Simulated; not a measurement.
## A computed series for AlSb: response to strain

Consider AlSb in the zinc blende structure (space group F-43m, No. 216; a = 6.157 Å). Axes: x, y, z lie along the cube axes.

Strains are applied to the cell and any free atomic positions relax; under biaxial strain the out-of-plane vector relaxes too; under stress the whole cell relaxes.

Level of theory: PBEsol, PAW, 420 eV (scalar-relativistic without spin-orbit coupling).

Notes on the quantities. energy relative to the base: free energy F; pressure: mean of the normal stresses, compression positive.

```csv
change,band gap,energy relative to the base,volume per atom,pressure,gap character
base,1.14 eV,0 meV/atom,29.18 Å³,0.01 GPa,"indirect, Γ → Γ–X (92 % along)"
"biaxial strain +2.75 %, plane normal [001], relaxed out of plane",0.78 eV,+10 meV/atom,29.93 Å³,-1.35 GPa,"indirect, Γ → Γ–M (86 % along)"
"biaxial strain −2.44 %, plane normal [110], relaxed out of plane",0.68 eV,+12 meV/atom,28.27 Å³,1.80 GPa,"indirect, Γ → X"
"biaxial strain +0.45 %, plane normal [110], relaxed out of plane",1.11 eV,+0.4 meV/atom,29.36 Å³,-0.32 GPa,"indirect, Γ → Γ–T (92 % along)"
isotropic strain −4.51 %,0.87 eV,+105 meV/atom,25.40 Å³,10.07 GPa,–
isotropic strain +0.54 %,1.17 eV,+1.2 meV/atom,29.65 Å³,-0.83 GPa,"indirect, Γ → Γ–X (92 % along)"
uniaxial strain ε_xx = −0.92 %,1.06 eV,+0.6 meV/atom,28.91 Å³,0.51 GPa,"indirect, Γ → Γ–M (92 % along)"
tensor shear ε_xz = +1.95 %,0.83 eV,+5.1 meV/atom,29.16 Å³,0.02 GPa,"indirect, Γ → X"
tensor shear ε_xy = −1.33 %,0.95 eV,+2.4 meV/atom,29.17 Å³,0.01 GPa,"indirect, Γ → X"
"uniaxial stress, 3 GPa tension along x",0.92 eV,+13 meV/atom,29.71 Å³,–,"indirect, Γ → Γ–X (85 % along)"
```

A biaxial case was relaxed in a doubled cell and then solved in the primitive one. With Sb present, leaving out spin-orbit coupling can change the band edges. Stability under load was not tested beyond the relaxation. k-point labels follow each cell's own Brillouin zone.
